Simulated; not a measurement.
We consider antifluorite K2O, described by BLYP (plane waves, PAW).

Run with plane-wave cutoff 520 eV, 10×10×10 k mesh, Fermi–Dirac smearing 0.01 eV, scalar-relativistic PAW data made under PBE.

Computed points:

```tsv
V (Å³/atom)	E − E_lowest (meV/atom)
22.051	7.56
22.520	3.23
22.989	0.78
23.458	0.00
23.927	0.73
24.396	2.81
24.866	6.09
```

Problem. Fit the third-order Birch–Murnaghan equation and give B0 and B′.

Solution. V0 = 23.457 Å³/atom, B0 = 25.7 GPa, B′ = 4.5 (fit to the energies at full precision).

Measured, for comparison: equilibrium volume per atom 22.26 Å³/atom (temperature not stated, no zero-point or thermal correction; as tabulated in Syrotyuk et al. (2015), arXiv:1510.06546). Computed (rounded) less measured: equilibrium volume per atom +5.4 %.

The computed numbers hold no vibrational or temperature effects.
